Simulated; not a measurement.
Related cells compared by their band gap.

Cell A: BN (P6₃/mmc), 4 atoms in the cell; a hypothetical stacking of flat BN layers with N straight above N, not the B-above-N stacking of ordinary hexagonal BN, so its gap isn't that of ordinary h-BN; k-point mesh 18×18×6 on the run's own vectors.
```xyz
4
Lattice="2.5051 0.0000 0.0000 -1.2526 2.1695 0.0000 0.0000 0.0000 7.0984" Properties=species:S:1:pos:R:3 pbc="T T T"
B      1.2526     0.7232     5.3238
B      0.0000     1.4463     1.7746
N      0.0000     0.0000     5.3238
N      0.0000     0.0000     1.7746
```

Cell B: AlN (wurtzite, P6₃mc), 4 atoms in the cell, k-point mesh 12×12×8 on the run's own vectors.
```
CELL_PARAMETERS angstrom
      3.10922     0.00000     0.00000
     -1.55461     2.69266     0.00000
      0.00000     0.00000     4.97785
ATOMIC_POSITIONS crystal
  Al 0.66667 0.33333 0.49902
  Al 0.33333 0.66667 0.99902
  N  0.66667 0.33333 0.88098
  N  0.33333 0.66667 0.38098
```

Cell C: GaN (wurtzite, P6₃mc), 4 atoms in the cell, k-point mesh 12×12×8 on the run's own vectors.
```
GaN
1.0
    3.19675     0.00000     0.00000
   -1.59837     2.76847     0.00000
    0.00000     0.00000     5.20832
Ga N
2 2
Cartesian
  1.59837   0.92282   2.59990
  0.00000   1.84564   5.20405
  1.59837   0.92282   4.56154
  0.00000   1.84564   1.95738
```

Computed with an electronic-structure code (plane waves, PAW), its PAW set soft_1, cutoff 420 eV, 500 eV for r2SCAN. The structures are at rest with PBE+D3(BJ); other levels are single points on them. Neutral cells; Fermi-Dirac smearing of at most 0.05 eV in the solids, energies taken to zero width. The lattices are those relaxed with PBE+D3(BJ), so at other levels the solids can be strained, which adds to the spread. Spin-orbit coupling is left out. A dispersion term ran beside these levels; it doesn't touch the electrons. Gaps are highest filled to lowest empty Kohn-Sham level on the run's k-point mesh, states of defects and surfaces included; edges off the mesh make the true gap smaller, and under 0.08 eV counts as none; a gap is called direct where the least direct separation is within 0.02 eV of it.

Give the band gap (eV) at the level r2SCAN, cell by cell.


| system | r2SCAN |
|---|---|
| A | 4.08 (indirect) |
| B | 4.85 (direct) |
| C | 2.26 (direct) |

With r2SCAN the value is lowest for C and highest for B.

And at the other levels?


| system | PBE |
|---|---|
| A | 3.63 (indirect) |
| B | 4.21 (direct) |
| C | 1.85 (direct) |

With PBE the value is lowest for C and highest for B.

The program is a first-principles code.
